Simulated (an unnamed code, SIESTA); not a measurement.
**Code comparison for BaS3 (P-42_1m, 8 atoms in the cell)**

Self-consistent single point.

```yaml
crystal:
  lattice:
    - [7.09656, 0.00000, 0.00000]
    - [0.00000, 7.09656, 0.00000]
    - [0.00000, 0.00000, 4.30370]
  atoms:
    - { symbol: Ba, position: [0.50000, 0.50000, 0.00000] }
    - { symbol: Ba, position: [0.00000, 0.00000, 0.00000] }
    - { symbol: S, position: [0.67788, 0.82212, 0.47519] }
    - { symbol: S, position: [0.82212, 0.32212, 0.52481] }
    - { symbol: S, position: [0.32212, 0.17788, 0.47519] }
    - { symbol: S, position: [0.17788, 0.67788, 0.52481] }
    - { symbol: S, position: [0.50000, 0.00000, 0.21151] }
    - { symbol: S, position: [0.00000, 0.50000, 0.78849] }
```

Shared settings, as the unnamed code writes them: kpoints.mp_grid.grid = 3 3 5; magnetization.spin_orbit = true; scf.occupations.method = fixed. Potentials and cutoffs stand in the table.

| code | model | pressure (GPa) | largest force (eV/Å) | gap on the mesh (eV) | cutoff |
|---|---|---|---|---|---|
| unnamed code | PBEsol with spin-orbit coupling, PAW files made with PBE | -4.57 | 0.373 | 1.301 | 420 eV |
| SIESTA | GGA PBEsol with spin-orbit coupling, numerical atomic orbitals DZP, PseudoDojo PBEsol fully relativistic norm-conserving potentials (rewritten from UPF to PSML) | – | 0.261 | 1.841 | grid 400 Ry |

Size of the force on each atom (eV/Å): Sizes of forces hide their directions.

```csv
code,Ba1,Ba2,S3,S4,S5,S6,S7,S8
unnamed code,0.000,0.000,0.297,0.297,0.297,0.297,0.373,0.373
SIESTA,0.000,0.000,0.261,0.261,0.261,0.261,0.014,0.014
```

A dash marks a value that a program does not give, or that is left out as unsure.

Gaps are read on the mesh.

The spread over the programs that give each value: largest force within 0.112 eV/Å; gap on the mesh within 0.540 eV.

SIESTA uses small atom-centred bases, whose incompleteness enters pressures, forces and empty levels differently from a plane-wave cutoff.

The starting cell comes from a database of computed structures (which also holds hypothetical and non-ambient phases and stackings), without a prior relaxation at this level. Its lattice was rescaled by a random factor within 2.5 % of one.

Keys are those of the unnamed code.
